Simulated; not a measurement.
Take KBr in the rock salt structure (space group Fm-3m, No. 225; a = 6.705 Å) as the base. Axes: x, y, z lie along the cube axes.

Level of theory: plane-wave PAW DFT at the PBE level (unnamed code 420 eV), without spin-orbit coupling.

Before the change:

The valley order is Γ 4.31 eV. The valence-band top at Γ is 0.00, 0.00, 0.00 eV.

Perturbation: uniaxial strain ε_zz = −2.50 %, all other strain components held at zero; the atoms relax in the strained cell.

**Question.** How does this affect the energy relative to the base?

**Answer.** The energy increases by 2.5 meV/atom.

**Question.** Estimate the effect on the stress.

**Answer.** The stress (xx, yy, zz, yz, xz, xy; compression positive) is (0.13, 0.13, 0.91, 0.00, 0.00, 0.00) GPa.

**Question.** How does this affect the valley order?

**Answer.** The valley order (the lowest conduction-band minima on the path, energy above the VBM, named in the base's zone) becomes Γ 4.37 eV; X along [001] 5.86 eV (base: Γ 4.31 eV).

**Question.** Predict the new valence-band top at Γ.

**Answer.** The valence-band top at Γ (three highest levels, from the VBM) goes from 0.00, 0.00, 0.00 eV to 0.00, -0.01, -0.01 eV.

The levels and masses belong to the bands next to the band gap. Whether these cells are dynamically stable was not tested.
